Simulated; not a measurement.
```
CELL_PARAMETERS angstrom
     16.50000     0.00000     0.00000
      0.00000    17.00000     0.00000
      0.00000     0.00000     6.48162
ATOMIC_POSITIONS crystal
  Au 0.35043 0.41619 0.00000
  Au 0.35043 0.58381 0.00000
  Au 0.38801 0.50000 0.34768
  Au 0.44400 0.40586 0.65232
  Au 0.44400 0.59414 0.65232
  Au 0.50000 0.33237 0.00000
  Au 0.50000 0.50000 0.00000
  Au 0.50000 0.66763 0.00000
  Au 0.55600 0.40586 0.34768
  Au 0.55600 0.59414 0.34768
  Au 0.61199 0.50000 0.65232
  Au 0.64957 0.41619 0.00000
  Au 0.64957 0.58381 0.00000
```

The numbers are results of PBE (plane waves to 420 eV, PAW), not measurements. Mesh 1×1×10. No spin polarisation. It repeats along c; a and b span vacuum. A model structure. Symmetry and one short period hold its shape; lower forms weren't sought. Values not marked SOC lack spin–orbit coupling. Buckling under compression is shut out by symmetry and the short period.

### Question
Say what this body is, and give its properties.

### Answer
Bare Au wire along [111], 13 atoms a period. An idealised model, cut from the bulk lattice.
```
Property                                                        Value
-----------------------------------------------  --------------------
largest distance between nuclei across the axis                5.70 Å
energy over the bulk Au                                 +734 meV/atom
PBE gap                                          none (under 0.01 eV)
work function (PBE)                                           5.17 eV
axial stiffness dF/dε                                           31 nN
```
